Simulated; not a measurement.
Troubleshooting the program: a failed run on a (001) slab of CoSi (cut from a parent of space group no. 198; 24 atoms in the cell). The aim is a self-consistent single point with DFT, PBE, plane waves, PAW files.

Cell that was meant: a = 4.3748 Å, b = 4.3748 Å, c = 21.8704 Å, α = 90.00°, β = 90.00°, γ = 90.00°.

Part of the input:

```yaml
crystal:
  lattice:
    - [2.315040, 0.000000, 0.000000]
    - [0.000000, 2.315040, 0.000000]
    - [0.000000, 0.000000, 11.573317]
  atoms:
    - { symbol: Co, position: [0.854100, 0.645900, 0.270347] }
    - { symbol: Co, position: [0.645900, 0.354100, 0.370556] }
```

Log, with long lists cut:

```
SCF iter   1: F=—  HF=-66840.550253 eV  |F-HF|=—  |Δ(HF+E_count)|=         —  Δρ=1.39e0  dr2=3.25e3  ethr=3.10e-3  ⟨swp⟩=67.9  Hψ=66943  notcnv=0  defer=233
all-band conjugate gradients solve this SCF's bands
preconditioner: auto → LDOS
SCF iter   2: F=—  HF=-68632.783244 eV  |F-HF|=—  |Δ(HF+E_count)|=    1.79e3  S|Δr|=    0.00e0  Δρ=2.55e0  dr2=4.73e4  ethr=3.10e-3  ⟨swp⟩=46.0  Hψ=76630  notcnv=102  defer=407  recentre
   [... lines left out ...]
SCF iter  15: F=—  HF=-66624.361025 eV  |F-HF|=—  |Δ(HF+E_count)|=   5.90e-7  S|Δr|=    0.00e0  Δρ=2.95e-5  dr2=5.75e-7  ethr=2.21e-9  ⟨swp⟩=34.1  Hψ=13988  notcnv=2  defer=285
SCF iter  16: F=—  HF=-66624.361025 eV  |F-HF|=—  |Δ(HF+E_count)|=   4.10e-7  S|Δr|=    0.00e0  Δρ=1.28e-5  dr2=1.36e-7  ethr=3.97e-11  ⟨swp⟩=210.8  Hψ=158281  notcnv=0
SCF iter  17: F=-66624.361025 eV  HF=-66624.361025 eV  |F-HF|=4.34e-9  |Δ(HF+E_count)|=   2.02e-8  S|Δr|=    0.00e0  Δρ=3.82e-6  dr2=8.63e-9  ethr=3.97e-11  ⟨swp⟩=32.6  Hψ=38117  notcnv=0
Error: refused after 17 iterations: one_centre_occupation = 2.09e0 (threshold 2.00e0); read on the Si atom at site 18 (counted from 0), in its partial waves of l = 2. The loop had accepted its state. The figure is how many electrons the atom's PAW partial-wave expansion lays in one spin orbital inside its sphere. Of a state that the partial waves describe, at an atom whose sphere does not reach far into another's, it is at most what a level can hold: about one, and more with the corrected tetrahedra; the threshold leaves room over one. Most likely the run has filled a ghost state, a level that the dataset's projectors bind and the atom lacks (a dataset that is sound under one [...]
```

### Question
What is wrong, and how is it fixed?

### Answer
The fault is this: lattice multiplied by the bohr radius once too often. Bohr and ångström differ by a factor of 1.89; the cell that the program reads is then far too large or far too small. To fix it, give the lengths in the unit that the key or card expects. The run ended without a result after 17 iterations.

The sound input it was made from differs as follows (other fixes are possible):
```diff
-    - [2.315040, 0.000000, 0.000000]
-    - [0.000000, 2.315040, 0.000000]
-    - [0.000000, 0.000000, 11.573317]
+    - [4.374792, 0.000000, 0.000000]
+    - [0.000000, 4.374792, 0.000000]
+    - [0.000000, 0.000000, 21.870400]
```

With that input, the run converged in 18 iterations: free energy E − TS (on the zero of these files) -69153.0926 eV; Fermi level (on the code's own zero) 8.71 eV; pressure averaged over the cell with its vacuum 2.10 GPa; largest force (vector length) 1.180 eV/Å (DFT, PBE, plane waves, PAW files).

On the sound input: the starting cell comes from a database of computed structures (which also holds hypothetical and non-ambient phases and stackings), without a prior relaxation at this level. The slab is cut from that crystal, and its faces are unrelaxed. Its lattice was rescaled in the plane by a random factor within 2.5 % of one. Spin polarisation is off. Forces in this geometry exceed 1 eV/Å.
